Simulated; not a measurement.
Consider this model of liquid or glassy (it is in mid-quench) Si64. The frame is taken from the quench, at a set temperature of 1377 K (mean kinetic temperature of the ramp that ends there 1452 K), run with the CHGNet potential and a short-range wall. The volume is set by the preparation, not predicted. It is a model cell: composition and starting density were chosen by hand, and all elements were melted together. Levels lie close to the Fermi energy in this frame, and no moments were tried. The stretch lasted under a few ps.

```xyz
64
Lattice="10.8265 0.0000 0.0000 0.0000 10.8265 0.0000 0.0000 0.0000 10.8265" Properties=species:S:1:pos:R:3 pbc="T T T"
Si     5.7076     0.7257     3.0286
Si     9.0589     8.0981     8.3046
Si     4.1336     1.7449     6.9705
Si     0.8235    10.7977     5.4231
Si     7.5456     9.7180     6.6584
Si     3.7581     7.1760     8.9914
Si     1.0750     1.1504     2.7358
Si     9.4537     5.7448     9.7097
Si    10.4659     9.7623     3.4506
Si     5.5933     7.2799     0.7594
Si     4.8282     9.4193     2.9774
Si     6.3421     2.2742    10.6956
Si     5.0816     5.9648     7.0800
Si     1.2156     4.8132     4.7341
Si     9.9439     4.3076     3.5032
Si     1.7265     2.0185     5.0050
Si     1.5931     3.3938     1.8288
Si     1.4513    10.0269     9.5531
Si     6.9370     4.4752     7.2689
Si    10.3140     8.1500    10.6525
Si     4.0619     9.6025     8.5220
Si     2.1822     1.4405     0.3501
Si     0.3441     8.1660     5.9252
Si     4.4053    10.3431     6.1401
Si     5.5278     6.4173     4.7939
Si     7.5424     5.0182     2.2226
Si    10.1123     3.5219     9.0109
Si     1.3186     7.6028     3.8928
Si     3.8568     3.7682     4.4957
Si     9.2901     1.2898     8.1435
Si     8.2768     8.7419     1.4100
Si     2.2745     1.6862     8.7677
Si     8.5730     7.3179     3.2205
Si    10.6930     1.0536    10.4919
Si     6.9130     8.3613     9.7332
Si     3.3488     4.1973     9.7960
Si     1.8417     7.4501     7.6578
Si     2.0011     6.2561    10.1855
Si     5.2317     4.9439     2.3006
Si     8.1247     2.1932     6.4068
Si     7.4307     0.2972     9.6435
Si     2.7181     9.2107     4.9500
Si     0.8742     3.8955    10.4583
Si     9.6137     0.4479     1.9243
Si    10.7517     2.6219     6.9249
Si     6.2652     1.1040     5.1458
Si     9.5415     0.9738     4.4494
Si    10.0800     4.9551     1.1754
Si     3.4562     4.3589     7.0949
Si     9.2349     5.5016     7.4137
Si     0.4159     0.2133     7.9577
Si     2.3530     9.6760     2.6402
Si     0.3356     6.7976     1.7697
Si     8.1964     3.3539    10.6739
Si     7.4539     5.7811     0.1059
Si     7.3409     0.3309     1.2091
Si     4.4014     2.7139     2.2088
Si     6.6827     8.4867     4.1866
Si     6.4224     1.7725     8.0330
Si     3.2463     6.1363     4.0265
Si     5.1737     9.7911     0.0985
Si     0.6932     5.7873     6.7081
Si     5.4100     8.5588     7.2932
Si     2.6014     8.5088     0.2477
```

These are PBE, scalar-relativistic without spin-orbit coupling (plane waves to 420 eV, PAW) values and carry that method's errors. Sampling: one k-point at (1/4, 1/4, 1/4); Fermi-Dirac width 0.1 eV; no spin polarisation. One k-point is coarse where levels lie close to the Fermi energy, as here: forces can move by some tenths of an eV/Å on a denser mesh.

**Question.** What static pressure (without the ions' kinetic part) does the frame have on this sampling and cutoff?

**Answer.** -1.81 GPa

**Question.** Which atoms bear the largest forces, and how large is the r.m.s. force component?

**Answer.** Si63 (4.39 eV/Å along [0.73, -0.55, -0.41]), Si21 (4.26 eV/Å along [-0.63, 0.40, 0.67]), Si18 (3.03 eV/Å along [0.40, -0.62, 0.67]), Si54 (2.95 eV/Å along [0.80, 0.60, -0.01]), Si12 (2.70 eV/Å along [-0.97, -0.24, 0.02]), Si30 (2.67 eV/Å along [-0.37, -0.49, 0.78]), Si51 (2.56 eV/Å along [-0.03, 0.16, -0.99]), Si27 (2.35 eV/Å along [-0.78, -0.39, -0.49]). The r.m.s. component is 0.93 eV/Å.
